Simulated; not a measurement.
Consider NaNbO$_{3}$ in the cubic perovskite structure (space group Pm-3m, No. 221; a = 3.9483 Å; a model cell). Axes: x, y, z lie along the cube axes.

Level of theory: r2SCAN (PAW, no spin-orbit coupling).

A first run, uniaxial strain ε_zz = +1.44 %, gives secant values C11 ≈ 410 GPa and C12 ≈ 75 GPa from its stress. A second run applies biaxial strain −1.73 %, plane normal [001], relaxed out of plane.

Task: What does linear elasticity predict for −ε⊥/ε∥ in the second run, and what does the run give?

Result: Linear elasticity: 2 C12/C11 = 0.37. The run gives 0.37; any difference comes from nonlinear terms at these strains and numerical noise.

Stability against distortions was not tested. Many cubic perovskites are stable only at high temperature; tilts and polar distortions were not tested.
